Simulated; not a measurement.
Abridged output:

```
Relaxation: its limit of steps is 45 (relax.max_steps)
Pseudopotential: Re, paw, valence charge 15
Pseudopotential: Ta, paw, valence charge 13
Crystal: 12 atoms, lattice volume = 219.514 Å³
Basis set: ecut = 420 eV, 4325 PW (Γ), exchange–correlation on 80×80×100 points (8 copies of the dense FFT grid, shifted against one another)
Bands: 95, of which v1, the nominal top of the filled ones, is band 79 counted from 1 (78 counted from 0)
Symmetry: 1 space group operations
k-points: 123 of 245 (time reversal used)
Functional: x = pbe(κ = 0.804, μ = 0.2195149727645171), c = pbe(β = 0.06672455060314922)
SCF iter   1: F=—  HF=-120140.334118 eV  |F-HF|=—  |Δ(HF+E_count)|=         —  Δρ=7.78e-2  dr2=4.42e1  ethr=3.10e-3  ⟨swp⟩=5.1  Hψ=36966  notcnv=0  defer=59
SCF iter   2: F=—  HF=-120136.779336 eV  |F-HF|=—  |Δ(HF+E_count)|=    3.55e0  Δρ=4.03e-2  dr2=1.05e1  ethr=3.10e-3  ⟨swp⟩=2.7  Hψ=21721  notcnv=0  defer=585
SCF 1 converged in 9 iterations: F = -120135.591158 eV  dr2 = 2.21e-10
relax step   1: F+E_penalty+E_count = -120135.59115834 eV  Δ(F+E_penalty+E_count) = +0.000e0 eV  max|allowed force component| = 7.692e-1 eV/Å  Δτ_max = 0.0000 Å  (9 SCF iters, accepted)
Crystal: 12 atoms, lattice volume = 219.514 Å³
SCF iter   1: F=—  HF=-120135.627788 eV  |F-HF|=—  |Δ(HF+E_count)|=         —  Δρ=2.01e-2  dr2=2.13e0  ethr=1.35e-3  ⟨swp⟩=1.0  Hψ=42027  notcnv=0  defer=390
SCF iter   2: F=—  HF=-120135.403461 eV  |F-HF|=—  |Δ(HF+E_count)|=   2.24e-1  Δρ=1.08e-2  dr2=6.02e-1  ethr=1.35e-3  ⟨swp⟩=1.0  Hψ=11148  notcnv=0  defer=390
SCF 2 converged in 8 iterations: F = -120135.308624 eV  dr2 = 2.21e-10
relax step   2: F+E_penalty+E_count = -120135.30862436 eV  Δ(F+E_penalty+E_count) = +2.825e-1 eV  max|allowed force component| = 1.279e0 eV/Å  Δτ_max = 0.1932 Å  (8 SCF iters, rejected (line search))
Crystal: 12 atoms, lattice volume = 219.514 Å³
SCF iter   1: F=—  HF=-120135.868388 eV  |F-HF|=—  |Δ(HF+E_count)|=         —  Δρ=1.29e-2  dr2=8.71e-1  ethr=5.33e-4  ⟨swp⟩=1.0  Hψ=37494  notcnv=0  defer=564
SCF iter   2: F=—  HF=-120135.779281 eV  |F-HF|=—  |Δ(HF+E_count)|=   8.91e-2  Δρ=7.02e-3  dr2=2.52e-1  ethr=5.33e-4  ⟨swp⟩=1.0  Hψ=11098  notcnv=0  defer=564
SCF 3 converged in 8 iterations: F = -120135.741101 eV  dr2 = 8.56e-11
relax step   3: F+E_penalty+E_count = -120135.74110114 eV  Δ(F+E_penalty+E_count) = -1.499e-1 eV  max|allowed force component| = 6.276e-2 eV/Å  Δτ_max = 0.0742 Å  (8 SCF iters, accepted)
Crystal: 12 atoms, lattice volume = 219.514 Å³
[...]
  atom   7  Ta    -0.00244587     0.00111804     0.00224018
  atom   8  Ta     0.00138330    -0.00404307     0.00175513
  atom   9  Ta     0.00003224     0.00194782    -0.00241385
  atom  10  Ta     0.00115329    -0.00238079    -0.00421868
  atom  11  Ta    -0.00422709    -0.00132679     0.00639310
  atom  12  Ta     0.00476814    -0.01322503    -0.00058279
--- Stress (GPa, compression-positive) ---
       -4.117795       0.021013      -0.021986
        0.021013      -4.108753      -0.021581
       -0.021986      -0.021581      -4.341878
  P = ⅓ Tr σ = -4.1895 GPa (-41.895 kbar)
--- Relaxed structure (4 steps of the walk, 3 accepted, 0 SCFs on fresh bases) ---
  atoms:
    - { symbol: Re, position: [-0.00011330698500824747, 0.0012244310220293692, -0.0004480009077221671] }
    - { symbol: Ta, position: [-1.0885079659350705e-5, 0.5012063303220452, -0.0005377837643917582] }
    - { symbol: Ta, position: [0.4997375373338561, 0.0010955189790551878, -0.000499364355669496] }
    - { symbol: Ta, position: [0.4999799499559328, 0.5011880552411053, -0.00047023258291129335] }
    - { symbol: Ta, position: [0.3257761143381472, 0.32697060893603314, 0.3261078716829797] }
    - { symbol: Ta, position: [0.16293498022312985, 0.16349090225787005, 0.6724708364037143] }
    - { symbol: Ta, position: [0.3362585442864968, 0.8320049852268676, 0.33378317041868244] }
    - { symbol: Ta, position: [0.1692920294503374, 0.6645163493965951, 0.6653063851695535] }
    - { symbol: Ta, position: [0.8308495645592986, 0.3374883553132195, 0.3336979023384853] }
    - { symbol: Ta, position: [0.6638786811004892, 0.17014700418259293, 0.6653105740994865] }
    - { symbol: Ta, position: [0.8371971037858632, 0.8383916863805186, 0.3265761853643906] }
    - { symbol: Ta, position: [0.6744998465311167, 0.6751722021420681, 0.673028815833402] }
```

Task: What was computed, and what are the main results?

Result: Ta11Re, 12 atoms in the cell, with PBE (PAW, scalar-relativistic without spin-orbit coupling), earlier PAW set. The last SCF converged to F = -120135.742283 eV, or -10011.3119 eV per atom, at a pressure of -4.19 GPa (negative: the cell would shrink if freed). Only the atoms were relaxed; the cell was held at the relaxed lattice of pure Ta. The total energy compares only with runs of the same code, potentials and settings.

The cell is small, so the values are those of an ordered compound at a high defect concentration; dilute-limit values will differ. All final runs are without spin polarisation. The cell was made from Ta in the bcc (W type) structure (space group Im-3m, No. 229) by this change: Re on a Ta site. The defect cell is not spin-polarised.

Keys are those of the program.
